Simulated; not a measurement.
Pt: biaxial strain −2.00 %, plane normal [001], relaxed out of plane

The parent structure is Pt in the fcc (Cu type) structure (space group Fm-3m, No. 225; a = 3.972 Å; relaxed with 0.1 eV smearing). Axes: x, y, z lie along the cube axes.

It is then changed as follows: biaxial strain −2.00 %, plane normal [001], relaxed out of plane (Cartesian); in-plane vectors clamped, the third vector and the atoms free.

Computed with PBE (PAW; 420 eV plane waves; no spin-orbit coupling). Settings: 28×28×28 k-points, 0.1 eV Fermi–Dirac smearing.

* **Energy relative to the base (free energy F)**: +9.8 meV/atom
* **Pressure (mean of the normal stresses, compression positive)**: 3.5 GPa (base 0.0 GPa)
* **Band gap**: zero (base zero)
* **Out-of-plane strain**: +2.80 %
* **Ratio −ε⊥/ε∥**: 1.40
* **Mean in-plane stress (compression positive)**: +5.3 GPa

Final structure (turned so that z lies along the plane normal):

```yaml
crystal:
  lattice:
    - [2.75250, 0.00000, 0.00000]
    - [0.00000, 2.75250, 0.00000]
    - [1.37625, -1.37625, 2.04172]
  atoms:
    - { symbol: Pt, position: [0.00000, 0.00000, 0.00000] }
```

No phonon test of stability was made. The final runs are not spin-polarised.
